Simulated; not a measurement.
Variants of one calculation on KLaZr2O6 (P1, 10 atoms in the cell)

```
KLaZr2O6
1.0
    0.00000     4.18816     4.18816
    4.18816     0.00000     4.18816
    4.18816     4.18816     0.00000
K La Zr O
1 1 2 6
Direct
  0.49933   0.49755   0.49912
  0.00001   0.00003   0.99920
  0.25043   0.24521   0.25387
  0.74119   0.75330   0.75256
  0.50106   0.50237   0.99472
  0.00480   0.00009   0.49713
  0.00539   0.49609   0.49964
  0.50405   0.99899   0.00049
  0.49809   0.00240   0.50047
  0.99566   0.50396   0.00278
```

Base run A: PBE0, default PAW files made with PBE, self-consistent single point.

Its settings: basis.ecutwfc = 420 eV; kpoints.mp_grid.grid = 2 2 2; hamiltonian.xc = pbe0; hamiltonian.pseudopotentials = {kind: paw} (the program's default PAW files); scf.occupations.method = fixed.

The starting cell comes from a database of computed structures (which also holds hypothetical and non-ambient phases and stackings), without a prior relaxation at this level. Its atoms were displaced at random from the sites of space group no. 225. In the base run, with a pressure of about -6 GPa the cell is away from its equilibrium volume at this level. The program's pressure includes its estimate of the finite-basis (Pulay) stress.

ΔF is the free energy per atom less that of run A. A dash stands where there is no value to compare (another energy zero or no entropy term, no result, no spin, no clean gap, or a mesh too coarse for one). Absolute energies have different zeros for different potentials, functionals, Hubbard and dispersion terms and are not compared across them.

Runs D, E sample the zone with one or two k-points, far too few for so small a cell.

```tsv
run	change	ΔF (meV/atom)	pressure (GPa)	largest force (eV/Å)	gap on the mesh (eV)	k-points
A	base	0.00	-6.49	0.927	4.823	8
B	hamiltonian.xc: pbe0 → pbesol [PBEsol]	–	-6.97	0.846	2.263	8
C	hamiltonian.xc: pbe0 → hse06 [HSE06]	–	-6.46	0.923	4.063	8
D	kpoints.mp_grid.grid: 2 2 2 → 1 1 1	867.8	6.72	1.493	4.195	1
E	kpoints.mp_grid.grid: 2 2 2 → 1 1 1; kpoints.mp_grid.shift: default → 0.5 0.5 0.5	-122.6	-7.94	1.265	6.496	1
F	scf.convergence.dr2_threshold: default (1e-07 eV) → 1e-06 eV	0.00	-6.49	0.927	4.823	8
G	scf.exx.singularity: default → wigner_seitz	–	-6.49	0.927	4.823	8
H	scf.mixing.preconditioner: default (the program chose none) → local_kerker	0.00	-6.49	0.927	4.823	8
I	scf.mixing.algorithm: default (the program chose MSR1) → broyden; scf.mixing.ndim: default → 4	0.00	-6.49	0.927	4.823	8
```

Run C against A: The pressure moves little (-6.49 to -6.46 GPa), the largest force moves little (0.927 to 0.923 eV/Å) and the gap on the mesh goes from 4.823 to 4.063 eV.

Run D against A: The free energy goes up by 868 meV/atom, the pressure goes from -6.49 to 6.72 GPa, the largest force goes from 0.927 to 1.493 eV/Å and the gap on the mesh goes from 4.823 to 4.195 eV.

Run E against A: The free energy goes down by 123 meV/atom, the pressure goes from -6.49 to -7.94 GPa, the largest force goes from 0.927 to 1.265 eV/Å and the gap on the mesh goes from 4.823 to 6.496 eV.

Keys are those of the program.
